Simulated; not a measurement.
## Pressure series in untilted I4/mmm La3Ni2O7

The reference is La3Ni2O7 (space group I4/mmm, No. 139; a = 3.843 Å, c = 20.331 Å; non-magnetic; the compound is a known bilayer nickelate, but at low pressure its real structure is orthorhombic with tilted octahedra; the untilted tetragonal form is kept here by symmetry).

Cell and atoms are relaxed at each pressure.

Levels (PAW): PBE (420 eV, no spin-orbit coupling); PBEsol (420 eV, scalar-relativistic without spin-orbit coupling).

The base cell above is that of PBE; each level relaxes its own structures.

| case | lattice parameter a, PBE | lattice parameter a, PBEsol |
|---|---|---|
| pressure 0.3 GPa | 3.840 Å | 3.790 Å |
| pressure 0.7 GPa | 3.837 Å | 3.787 Å |
| pressure 1.5 GPa | 3.832 Å | 3.782 Å |
| pressure 3 GPa | 3.821 Å | 3.772 Å |

PBE lies above PBEsol in every row, by 0.049 Å to 0.051 Å. They put the cases in the same order.

Load acts through the strain it causes; cell and atoms are relaxed under it. Whether these cells are dynamically stable was not tested. Seeded moments were not kept for the base. No Hubbard U is applied and the magnetic state is the run's own (La3Ni2O7 not spin-polarised; La3Ni2O7 non-magnetic); small cells can't hold the antiferromagnetic order that many such compounds have, so gaps and moments can be off. All final runs are without spin polarisation. An odd electron count without spin: La3Ni2O7.
